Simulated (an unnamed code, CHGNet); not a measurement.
For SrTiO3 (I4/mcm, No. 140; start mp-4651), the machine-learned potential CHGNet 0.3.0 (trained on PBE and PBE+U data) gives:

```
Item                  Result
-------------------  -------
lattice parameter a  5.571 Å
c axis length        7.901 Å
```

Task: What does PBEsol (PAW; the unnamed code) give for the same quantities?

Result: 
- lattice constant a: 5.487 Å (drops by 1.5 %)
- lattice parameter c: 7.809 Å (falls by 1.2 %)

Changes are worked out from the printed values.

Unless a cell is named, each level is at its own relaxed cell (CHGNet 0.3.0 12.26, PBEsol 11.76 Å³/atom).

Caveats: the relaxation could not lower the start's symmetry, so the cell can be a saddle point above a distorted one (CHGNet 0.3.0, PBEsol). The unnamed code's density-functional and Hartree–Fock values are scalar-relativistic unless marked +SOC, with PAW data made under PBE.

A start named mp-… is a Materials Project structure, which can be a computed phase never made.
